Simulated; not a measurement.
Start of a relaxation of GaN-ML on MoS2 (MoS2 trigonal-prismatic (1H); GaN-ML a predicted or substrate-bound sheet, here free; layers strained to one cell):

```xyz
5
Lattice="3.1540 0.0000 0.0000 -1.5770 2.7314 0.0000 0.0000 0.0000 24.4700" Properties=species:S:1:pos:R:3 pbc="T T T"
S      1.5770     0.9105     9.0000
Mo     0.0000     1.8210    10.5600
S      1.5770     0.9105    12.1200
Ga     0.0000     0.0000    15.4700
N      0.0000     1.8210    15.4700
```

The numbers are results of PBE+D3(BJ) (plane waves to 420 eV, PAW), not measurements. No spin–orbit coupling; the runs are not spin-polarised. Its k-point mesh 12×12×1, Fermi–Dirac width 0.01 eV. A dipole correction is on.

Held fixed: the whole cell; free forces relaxed under 0.012 eV/Å.

### Question
What does it relax into, and how much energy is released?

### Answer
The energy falls by 0.013 eV, and the end has space group P3m1, which the start had and the run cannot lower; the largest move of an atom within the cell is 0.155 Å (Ga4).

```xyz
5
Lattice="3.1540 0.0000 0.0000 -1.5770 2.7314 0.0000 0.0000 0.0000 24.4700" Properties=species:S:1:pos:R:3 pbc="T T T"
S      1.5770     0.9105     9.0858
Mo     0.0000     1.8210    10.6528
S      1.5770     0.9105    12.2204
Ga     0.0000     0.0000    15.3147
N      0.0000     1.8210    15.3464
```
